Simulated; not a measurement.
Starting structure for the (33-61) surface of hcp Ti in its 1x1 cell, outermost plane spacing 0.24 Å in the ideal cut.

```
CELL_PARAMETERS angstrom
      5.08987     0.00000     0.00000
      2.54493    14.03173     0.00000
      0.00000     0.00000    26.50000
ATOMIC_POSITIONS crystal
  Ti 0.79030 0.75274 0.30241
  Ti 0.53938 0.58790 0.31160
  Ti 0.95514 0.42306 0.32079
  Ti 0.70422 0.25822 0.32998
  Ti 0.11997 0.09338 0.33917
  Ti 0.86906 0.92855 0.34836
  Ti 0.28481 0.76371 0.35755
  Ti 0.03390 0.59887 0.36674
  Ti 0.44965 0.43403 0.37593
  Ti 0.19874 0.26919 0.38512
  Ti 0.61449 0.10435 0.39431
  Ti 0.36358 0.93951 0.40350
  Ti 0.77933 0.77467 0.41269
  Ti 0.52842 0.60983 0.42188
  Ti 0.94417 0.44499 0.43107
  Ti 0.69326 0.28015 0.44026
  Ti 0.10901 0.11531 0.44945
  Ti 0.85810 0.95048 0.45864
  Ti 0.27385 0.78564 0.46783
  Ti 0.02293 0.62080 0.47702
  Ti 0.43869 0.45596 0.48621
  Ti 0.18777 0.29112 0.49540
  Ti 0.60353 0.12628 0.50460
  Ti 0.35261 0.96144 0.51379
  Ti 0.76837 0.79660 0.52298
  Ti 0.51745 0.63176 0.53217
  Ti 0.93321 0.46692 0.54136
  Ti 0.68229 0.30208 0.55055
  Ti 0.09804 0.13724 0.55974
  Ti 0.84713 0.97241 0.56893
  Ti 0.26288 0.80757 0.57812
  Ti 0.01197 0.64273 0.58731
  Ti 0.42772 0.47789 0.59650
  Ti 0.17681 0.31305 0.60569
  Ti 0.59256 0.14821 0.61488
  Ti 0.34165 0.98337 0.62407
  Ti 0.75740 0.81853 0.63326
  Ti 0.50649 0.65369 0.64245
  Ti 0.92224 0.48885 0.65164
  Ti 0.67133 0.32401 0.66083
  Ti 0.08708 0.15917 0.67002
  Ti 0.83617 0.99434 0.67921
  Ti 0.25192 0.82950 0.68840
  Ti 0.00100 0.66466 0.69759
```

Computed with PBE (plane waves to 420 eV, PAW).

Model: 44-atom slab, 10.5 Å thick at the start (thin: gaps and levels are the slab's own), 8x3x1 mesh, Fermi-Dirac 0.1 eV, dipole correction, all atoms relaxed; start symmetry kept, larger cells not searched; no spin, no spin-orbit, no U.

Question: Which atoms move most when this structure relaxes, how far, and what energy is gained?

Answer: the energy falls by 1.57 eV. Moves over a fifth of the largest (Å, atoms counted from 1):

```csv
atom,Δx,Δy,Δz
Ti1,0.02,-0.19,0.20
Ti44,-0.02,0.19,-0.20
Ti3,0.20,-0.01,0.15
Ti42,-0.20,0.01,-0.15
Ti5,0.22,0.04,0.10
Ti40,-0.22,-0.04,-0.10
Ti2,-0.14,0.03,0.18
Ti43,0.14,-0.03,-0.18
Ti6,-0.20,0.07,0.02
Ti39,0.20,-0.07,-0.02
Ti4,-0.15,0.01,0.14
Ti41,0.15,-0.01,-0.14
Ti8,0.06,-0.03,0.10
Ti37,-0.06,0.03,-0.10
Ti7,-0.09,0.05,-0.04
Ti38,0.09,-0.05,0.04
Ti18,-0.05,-0.02,-0.06
Ti27,0.05,0.02,0.06
Ti13,0.02,0.01,-0.06
Ti32,-0.02,-0.01,0.06
Ti9,0.02,0.00,0.06
Ti10,0.03,0.01,0.06
Ti35,-0.03,-0.01,-0.06
Ti36,-0.02,0.00,-0.06
```

Path of the relaxation:

```csv
step,E − E_final (eV),largest force component (eV/Å)
1,1.568,0.947
2,0.213,0.336
3,0.046,0.137
4,0.005,0.047
5,0.001,0.021
7,0.000,0.011
```
